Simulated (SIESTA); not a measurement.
Band structure of the (001) slab of Y (cut from a parent of space group no. 194; 4 atoms in the cell).

```yaml
crystal:
  lattice:
    - [3.63752, 0.00000, 0.00000]
    - [-1.81876, 3.15018, 0.00000]
    - [0.00000, 0.00000, 24.73850]
  atoms:
    - { symbol: Y, position: [0.00000, 0.00000, 0.67662] }
    - { symbol: Y, position: [0.00000, 0.00000, 0.44113] }
    - { symbol: Y, position: [0.33333, 0.66667, 0.32338] }
    - { symbol: Y, position: [0.66667, 0.33333, 0.55887] }
```

Level of theory: SIESTA with GGA PBE, numerical atomic orbitals DZP, PseudoDojo PBE standard norm-conserving potentials (rewritten from UPF to PSML).

Settings: XC.functional = GGA; XC.authors = PBE; potentials = PseudoDojo PBE standard; PAO.BasisSize = DZP; PAO.EnergyShift = 0.005 Ry; MeshCutoff = 400 Ry; kgrid.MonkhorstPack = 10 10 1; OccupationFunction = MP; OccupationMPOrder = 0; ElectronicTemperature = 2320.9 K; MaxSCFIterations = 150; SCF.Mixer.Method = Pulay; SCF.Mixer.Weight = 0.1; SCF.Mixer.History = 8.

The starting cell was generated: these elements placed on a structure prototype, without a prior relaxation; it need not be a known phase or ordering of this composition. The slab is cut from that crystal, and its faces are unrelaxed. Its lattice was rescaled in the plane by a random factor within 2.5 % of one. The two faces of this cut differ, and no dipole correction was used. Values carry the incompleteness of an atom-centred basis.

Levels in eV from the Fermi level, bands 19 to 24:
```json
[
 {"point": "Γ", "19": "-2.95", "20": "-2.14", "21": "0.24", "22": "0.29", "23": "0.63", "24": "0.96"},
 {"point": "M", "19": "-1.36", "20": "-1.24", "21": "-0.60", "22": "-0.48", "23": "0.01", "24": "0.55"},
 {"point": "K", "19": "-0.53", "20": "-0.50", "21": "-0.41", "22": "-0.09", "23": "-0.08", "24": "0.34"}
]
```

Bands cross the Fermi level along this path, so the cell is metallic at this level.

Higher empty bands are left out: an atom-centred basis made for the valence describes them poorly.
